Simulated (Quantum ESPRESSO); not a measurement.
# Several settings converged on InN (P3m1, 4 atoms in the cell)

```xyz
4
Lattice="1.7611 -3.0504 0.0000 1.7611 3.0504 0.0000 0.0000 0.0000 5.6715" Properties=species:S:1:pos:R:3 pbc="T T T"
In     1.7611    -1.0168     2.8857
In     1.7611     1.0168     0.0000
N      1.7611    -1.0168     4.9852
N      1.7611     1.0168     2.1495
```

Base method: PBE, GBRV 1.5 ultrasoft (PBE) pseudopotentials (plane waves; Quantum ESPRESSO 7.5).

Base settings: ecutwfc = 40 Ry; ecutrho = 200 Ry; occupations = smearing; smearing = fermi-dirac; degauss = 0.0036749 Ry; potentials = {In: in_pbe_v1.4.uspp.F.UPF, N: n_pbe_v1.2.uspp.F.UPF}; K_POINTS = automatic 3 3 2 0 0 0; conv_thr = 1e-10 Ry; mixing_beta = 0.5.

The count of work is k-points × plane waves × bands × iterations; it is no time. 

**The cutoff for other potential files**

Level: DFT, PBE, plane waves, SSSP 1.1.2 efficiency (PBE) pseudopotentials.

In this ladder: pseudopotentials = {In: In.pbe-dn-rrkjus_psl.0.2.2.UPF, N: N.pbe-n-radius_5.UPF}. Moved along: ecutrho.

The second cell is the first with its lattice scaled by 0.98.

The mesh stays at the base's, so the ladder's end is converged at best in this setting alone.

Only quantities that move along the ladder and can be compared are tabulated.

| ecutwfc | free energy less the last step's (meV/atom) | energy of the compressed cell less the first (meV/atom) | pressure (GPa) | largest difference of a force vector from the last step's (eV/Å) | count of work / last |
|---|---|---|---|---|---|
| 25 Ry | 611.02 | 105.05 | -13.65 | 0.013 | 0.096 |
| 30 Ry | 186.89 | 94.55 | 2.67 | 0.023 | 0.13 |
| 38 Ry | 42.38 | 78.00 | 6.95 | 0.008 | 0.18 |
| 47 Ry | 14.90 | 77.20 | 8.49 | 0.002 | 0.26 |
| 55 Ry | 10.38 | 76.99 | 8.43 | 0.001 | 0.33 |
| 66 Ry | 3.34 | 76.84 | 8.47 | 0.000 | 0.44 |
| 82 Ry | 1.07 | 76.84 | 8.65 | 0.000 | 0.56 |
| 110 Ry | 0.00 | 76.82 | 8.66 | 0.000 | 1.0 |

Coarsest ecutwfc that holds the forces within 0.01 eV/Å of the last step, with all finer ones: 38 Ry, at 0.18 of the last step's count of work; the step before is off by 0.023 eV/Å.

Coarsest ecutwfc that holds the energy of the compressed cell less the first within 0.2 meV/atom of the last step, with all finer ones: 55 Ry, at 0.33 of the last step's count of work; the step before is off by 0.38 meV/atom.

Coarsest ecutwfc that holds the free energy within 5 meV/atom of the last step, with all finer ones: 66 Ry, at 0.44 of the last step's count of work; the step before is off by 10 meV/atom.

At the lowest cutoff the pressure lies 22.3 GPa under the last step's, the usual sign of Pulay stress in an incomplete plane-wave basis.

**The density cutoff**

The second cell is the first with its lattice scaled by 0.98.

The mesh stays at the base's, so the ladder's end is converged at best in this setting alone.

Only quantities that move along the ladder and can be compared are tabulated.

```csv
ecutrho,free energy less the last step's (meV/atom),energy of the compressed cell less the first (meV/atom),pressure (GPa),largest difference of a force vector from the last step's (eV/Å)
80 Ry,-35.16,71.49,8.88,0.014
120 Ry,-4.27,71.36,6.83,0.012
160 Ry,-0.97,71.25,6.59,0.003
200 Ry,-0.04,71.03,6.63,0.000
240 Ry,-0.19,71.04,6.65,0.001
320 Ry,0.03,71.02,6.63,0.000
400 Ry,0.03,71.02,6.63,0.000
480 Ry,-0.02,71.02,6.62,0.000
640 Ry,0.00,71.02,6.62,0.000
```

Coarsest ecutrho that holds the free energy within 2 meV/atom of the last step, with all finer ones: 160 Ry; the step before is off by 4.3 meV/atom.

Coarsest ecutrho that holds the energy of the compressed cell less the first within 0.2 meV/atom of the last step, with all finer ones: 200 Ry; the step before is off by 0.23 meV/atom.

Coarsest ecutrho that holds the forces within 0.005 eV/Å of the last step, with all finer ones: 160 Ry; the step before is off by 0.012 eV/Å.

The energy difference between the two cells stays within 1 meV/atom of the last step's from 80 Ry on, the total only from 160 Ry on: much of the error is common to both cells and cancels.

On the base run: the starting cell has typed, rounded lattice constants, without a prior relaxation at this level. Its lattice was rescaled by up to half a per cent. One atom was moved a little off its site on purpose. In the base run, with a pressure of about 7 GPa the cell is away from its equilibrium volume at this level. The run gives no clean gap (levels at the Fermi energy touch, overlap or are partly filled at this smearing), which alone does not show that the compound is a metal. Without a gap this mesh is coarse (it stands for a supercell whose shortest vector is 11 Å).
